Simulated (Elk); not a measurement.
Band structure of YP (Fm-3m, 2 atoms in the cell).

```xyz
2
Lattice="0.0000 2.8407 2.8407 2.8407 0.0000 2.8407 2.8407 2.8407 0.0000" Properties=species:S:1:pos:R:3 pbc="T T T"
Y      0.0000     0.0000     0.0000
P      2.8407     2.8407     2.8407
```

Level of theory: Elk with LDA (PW92), all-electron FP-LAPW, Elk's shipped species files, APW+lo basis with extra local orbitals.

Settings: rgkmax = 8; stype = 0; swidth = 0.00999582 Ha; ngridk = 13 13 13; gmaxvr = 16 1/bohr; nxlo = 2; lorbcnd = true; lmaxi = 2; maxscl = 100.

The starting cell comes from a database of computed structures (which also holds hypothetical and non-ambient phases and stackings), without a prior relaxation at this level. Values depend on the basis (sphere radii, cutoffs, local orbitals), which need not be converged.

Levels in eV from the Fermi level, bands 5 to 12:
| point | 5 | 6 | 7 | 8 | 9 | 10 | 11 | 12 |
|---|---|---|---|---|---|---|---|---|
| Γ | -10.29 | 0.44 | 0.44 | 0.44 | 1.46 | 1.46 | 1.46 | 2.20 |
| X | -9.25 | -2.56 | -0.63 | -0.63 | -0.46 | 3.30 | 4.39 | 4.90 |
| W | -8.97 | -2.23 | -2.23 | -2.23 | 2.88 | 2.88 | 3.98 | 4.91 |
| K | -9.00 | -2.59 | -2.43 | -1.37 | 1.41 | 4.33 | 4.65 | 4.76 |
| L | -8.66 | -4.21 | -1.97 | -1.97 | 3.95 | 4.09 | 4.09 | 4.40 |
| U | -9.00 | -2.59 | -2.43 | -1.37 | 1.41 | 4.33 | 4.65 | 4.76 |

Bands cross the Fermi level along this path, so the cell is metallic at this level.
